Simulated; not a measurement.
Ga on the Nb site in ferroelectric LiNbO3 (start: the Nb site; 120-site cell, 2×2×2 Γ-centred sampling). The numbers are results of PBE, PAW (plane waves to 420 eV), not measurements. Total energies of the localised charge states, counted from that of charge 0, and their image corrections (point charge with alignment); the host's valence-band maximum lies at 6.930 eV on the cells' energy zero and its gap is 3.53 eV.

```json
[
 {"charge": "0", "moment (μB)": "2.0", "E − E(first) (eV)": "0.000", "correction (eV)": "0.000"},
 {"charge": "−1", "moment (μB)": "1.0", "E − E(first) (eV)": "7.091", "correction (eV)": "0.143"},
 {"charge": "−2", "moment (μB)": "not spin-polarised", "E − E(first) (eV)": "14.145", "correction (eV)": "0.322"}
]
```

Q: Derive the transition levels above the valence-band maximum and say which of them are thermodynamic.

A: A level is the Fermi energy at which two charges have equal formation energy: ε(q/q′) = [E(q′) + corr(q′) − E(q) − corr(q)] / (q − q′) − E_VBM.
ε(0/−1) = [(7.091 + 0.143) − (0.000 + 0.000)] / 1 − 6.930 = 0.30 eV
ε(−1/−2) = [(14.145 + 0.322) − (7.091 + 0.143)] / 1 − 6.930 = 0.30 eV
The two levels coincide to the digits shown, so these numbers can't tell whether charge −1 has a stable range of its own. Charges 0 and −2 cross at ε(0/−2) = [(14.145 + 0.322) − (0.000 + 0.000)] / 2 − 6.930 = 0.30 eV.
The stable charge thus goes from 0 to −2 at about 0.30 eV, either in one step, (0/−2), or in two steps too close to tell apart. The levels hold to tenths of an eV in this cell. Charges from +1 to −2 were run; one beyond them could lie lower near a band edge. Adjacent levels lie within 0.1 eV of each other, so whether the charge between them is stable isn't decided. Charge +1 has its level within 0.1 eV of a band edge or past it. Flagged in the runs: a host whose relaxation on this sampling wasn't shown to rest, a strain field that reaches the edge of the cell.
